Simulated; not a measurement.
Take MgO (space group P4_2/mnm, No. 136; a = 5.510 Å, c = 3.276 Å; a hypothetical phase, not in the database extracts checked) as the base.

The values are results of an electronic-structure code, PBEsol, PAW, cutoff 420 eV, no spin-orbit coupling, not measurements.

For the base:

Gap between the host's bands: 3.36 eV

The change: hole doping at 1.0×10^22 cm⁻³ (0.995 per cell), with a uniform compensating background at fixed cell and a 300 K Fermi–Dirac width.

What happens to the largest internal atomic displacement?

The largest internal atomic displacement comes out as 0.036 Å.

Estimate the effect on the gap between the host's bands.

The gap between the host's bands rises by 0.537 eV, from 3.36 eV to 3.89 eV.

How does this affect the Fermi level from band edge?

The Fermi level relative to the doped band's edge (positive inside the band; to 0.05 eV) amounts to +0.15 eV.

Carriers are added with a uniform compensating background; total energy and stress of such cells depend on the potential's zero and are not compared; many-body gap narrowing is missing at this level. Stability against distortions was not tested. The runs are not spin-polarised, though holes this dense in oxygen 2p bands can turn magnetic, which would change the levels.
